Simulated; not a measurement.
Step 5 of the relaxation of O interstitial in Nb2O5 (C2/c), charge +1: positions (Å) and forces (eV/Å). Level of theory: PBE, PAW (plane waves to 420 eV). 2×2×2 shifted k-points, spin-polarised from a moment of 1 μB. The relaxation began from the geometry relaxed at the charge before, with small random moves. Other starts of this defect can end lower.

```
113
Lattice="12.8801 0.0000 0.0787 0.0000 9.8913 0.0000 -2.7427 0.0000 10.9467" Properties=species:S:1:pos:R:3:forces:R:3 pbc="T T T"
Nb     1.4604     1.2174     1.2800   -0.4609   -0.1956    0.3120
Nb     0.7743     3.7315     4.0797   -0.1131   -0.0915    0.0273
Nb     3.3943     1.1745     4.0116   -0.4117   -0.2738    0.4524
Nb     4.2564     3.6699     1.2948   -0.0149    0.0645   -0.0469
Nb     7.4402     1.1779     4.2375    0.4600   -0.2774   -0.3524
Nb     7.8968     3.6673     1.4179    0.1480   -0.1404    0.1347
Nb    10.7161     1.1973     1.4180    0.0382   -0.1229    0.2224
Nb    10.0501     3.7356     4.1717    0.1048   -0.1851   -0.0671
O     -0.3732     0.5603     1.3578    0.2788    0.0465   -0.0801
O     -1.0275     4.3945     4.0878    0.0248   -0.0166   -0.0094
O      0.1212     2.2047     5.3315   -0.0091   -0.0081    0.0603
O      0.7502     2.7252     2.5899    0.0540   -0.0561   -0.0850
O      1.7486     0.3362     3.4664    0.0087   -0.0864   -0.2056
O      2.4566     4.6013     0.6558    0.0344   -0.0641   -0.0092
O      3.1950     2.1308     1.9121    0.2224    0.0939    0.1175
O      2.6072     2.7787     4.7331    0.0814    0.1877    0.0884
O      4.9542     0.2493     0.0941    0.0220   -0.0385    0.1475
O      4.2803     4.6740     2.8008    0.0250   -0.0938   -0.0491
O      5.5204     2.0232     4.7982   -0.3489   -0.0239   -0.4827
O      6.0824     3.0614     1.2746   -0.0872   -0.0199    0.0245
O      7.2656     0.2257     2.7066   -0.0683   -0.0957    0.0030
O      6.5583     4.6847     5.4524   -0.0425   -0.0724   -0.0054
O      8.8889     2.1243     0.7698   -0.0815    0.1415   -0.0343
O      8.2195     2.7839     3.5176   -0.0806    0.2319   -0.1129
O      9.0881     0.3429     4.7721   -0.0193   -0.1387    0.2576
O      9.7492     4.5952     2.0872   -0.1312    0.0228   -0.0644
O     10.7057     2.2030     2.9216   -0.0001    0.0438   -0.0154
O     11.4052     2.7535     0.2102    0.0294    0.0503   -0.0445
Nb     0.1239     1.2006     6.8355   -0.1303   -0.1889   -0.2460
Nb    -0.5847     3.7383     9.5438   -0.1386    0.0378    0.0434
Nb     2.2318     1.2644     9.5565    0.0727   -0.0465   -0.2108
Nb     2.9236     3.6687     6.8242    0.0144   -0.0363   -0.0973
Nb     5.8638     1.2705     9.6547   -0.0082   -0.1417    0.0889
Nb     6.5736     3.6719     6.9520    0.0193   -0.0306    0.1284
Nb     9.3805     1.2202     6.9805    0.1959   -0.2068   -0.4232
Nb     8.6787     3.7501     9.6588   -0.0463   -0.0879   -0.0132
O     -1.6772     0.5621     6.8290   -0.0978    0.0521    0.0404
O     -2.3990     4.3971     9.5710    0.1373    0.0407   -0.0324
O     -1.3326     2.1962    10.7301    0.0190    0.0185   -0.0687
O     -0.5850     2.7480     8.0453    0.0011    0.0415    0.0081
O      0.4125     0.3366     8.8875    0.0023    0.0351    0.0324
O      1.0823     4.5991     6.1586    0.0984    0.0325    0.0894
O      1.9355     2.1265     7.4850    0.0540    0.0784    0.0664
O      1.2108     2.8106    10.1981    0.0033    0.0105    0.0529
O      3.5746     0.2162     5.5380    0.0570   -0.0449   -0.0109
O      2.9038     4.7005     8.2972   -0.0146    0.0348    0.0778
O      4.0431     1.8911     9.6133   -0.0669    0.0411   -0.0391
O      4.7425     3.0704     6.9690    0.0666   -0.0163   -0.0105
O      5.8770     0.2580     8.1661   -0.0318   -0.0662   -0.1585
O      5.1784     4.6970    10.8922    0.0082    0.0545   -0.0774
O      7.6319     2.1329     6.3369   -0.1742    0.1177   -0.0633
O      6.8703     2.8153     9.0015    0.0215    0.0492   -0.0686
O      7.6771     0.3453    10.3123    0.0011    0.0127   -0.0124
O      8.3786     4.6033     7.5978   -0.0517   -0.0666    0.0038
O      9.4136     2.1988     8.4740    0.0282    0.0594    0.1015
O     10.0717     2.7315     5.6630   -0.0227   -0.0741    0.1111
Nb     1.4847     6.1340     1.3549   -0.0487    0.2248    0.0775
Nb     0.7447     8.5559     4.1814   -0.0714    0.4673   -0.2528
Nb     3.6093     6.1795     4.0637   -0.1896    0.1838    0.0593
Nb     4.2845     8.5928     1.3286    0.1539    0.0327   -0.1248
Nb     7.2226     6.1822     4.1742    0.1858    0.2166    0.1020
Nb     7.9246     8.6055     1.4351    0.0319    0.2375   -0.0459
Nb    10.7467     6.0790     1.3762   -0.1101    0.3578    0.0767
Nb    10.0972     8.5533     4.0653    0.0332    0.5593    0.2471
O     -0.3365     5.4793     1.3393    0.0276   -0.0662   -0.0091
O     -1.0203     9.3106     4.0834    0.0065   -0.0131    0.0194
O      0.0560     7.1244     5.3396    0.0131   -0.2697    0.3826
O      0.7647     7.6341     2.6376    0.1155   -0.0658   -0.1823
O      1.7781     5.2601     3.4108    0.1106    0.0221   -0.0099
O      2.4460     9.5530     0.6791    0.0239   -0.0196    0.0034
O      3.2912     7.0656     2.0114   -0.0632   -0.0673    0.0129
O      2.5973     7.7067     4.7606    0.1899   -0.1221    0.0117
O      4.9411     5.2111     0.0740    0.0089   -0.1067    0.1319
O      4.2694     9.6018     2.8310    0.1019    0.0929   -0.0229
O      5.4165     6.8347     4.1186   -0.0057   -0.0304    0.0143
O      6.0962     7.9811     1.3865   -0.2084   -0.0221    0.0132
O      7.2167     5.1510     2.6999   -0.0278   -0.0633   -0.1379
O      6.5546     9.6186     5.4250   -0.1124    0.0508   -0.0071
O      8.9118     7.0767     0.7611    0.0453   -0.1402   -0.0349
O      8.2351     7.7121     3.4832   -0.1955   -0.1730    0.0504
O      9.0505     5.2684     4.8376   -0.1059    0.0169   -0.0087
O      9.7395     9.5225     2.0831    0.0028    0.0111   -0.0112
O     10.7782     7.1191     2.9141   -0.0095   -0.2885   -0.3952
O     11.4128     7.6718     0.1624    0.0119   -0.0763    0.0470
Nb     0.0811     6.0870     6.8755    0.0503    0.2436   -0.1557
Nb    -0.5797     8.6970     9.5656   -0.1922   -0.0460   -0.1336
Nb     2.2284     6.2336     9.5402    0.0454    0.0665   -0.1836
Nb     2.9108     8.6095     6.8256   -0.0514    0.1117   -0.1715
Nb     5.8540     6.2366     9.6543    0.0446    0.1024    0.1700
Nb     6.5416     8.5968     6.9201   -0.0213    0.1730    0.2541
Nb     9.3399     6.1384     6.8940    0.0655    0.2221   -0.0548
Nb     8.6654     8.6982     9.6280    0.0679   -0.0067    0.1618
O     -1.7157     5.4851     6.8265    0.0082   -0.0595    0.0360
O     -2.3993     9.3295     9.5572    0.1066   -0.0106    0.0116
O     -1.2745     7.1623    10.8279    0.0160   -0.0289    0.0002
O     -0.5899     7.6670     8.0833    0.0073   -0.0022    0.0431
O      0.4009     5.2905     8.8696    0.0196    0.0368   -0.0129
O      1.0997     9.5279     6.1659   -0.0198    0.0244    0.0344
O      1.9198     7.0830     7.4950   -0.0610   -0.1181    0.0079
O      1.2302     7.7646    10.2220    0.0213   -0.0419    0.0697
O      3.6160     5.1531     5.5450    0.0037   -0.0529    0.0783
O      2.9137     9.6294     8.3086    0.0255    0.0963    0.1206
O      4.0418     6.8623     9.5931   -0.0398    0.0044    0.0227
O      4.7374     7.9802     6.8773    0.0842   -0.0289   -0.0632
O      5.8902     5.2155     8.1738   -0.0050   -0.0971   -0.1084
O      5.1750     9.6228    10.8914   -0.0051    0.0305   -0.0074
O      7.5368     7.0725     6.2424    0.0704   -0.0581   -0.0719
O      6.8503     7.7705     8.9745   -0.0277   -0.0770   -0.0658
O      7.6857     5.2987    10.3280   -0.0349    0.0273    0.0127
O      8.3829     9.5588     7.5806   -0.0024    0.0102   -0.1008
O      9.3557     7.1640     8.3706    0.0138   -0.0612   -0.0353
O     10.0669     7.6381     5.6126   -0.1228   -0.0573    0.1865
O      5.3127     1.9884     3.4461    0.3390    0.0560    0.4523
```

The cell's energy here lies 0.12 eV above the relaxed end, reached after 10 steps.
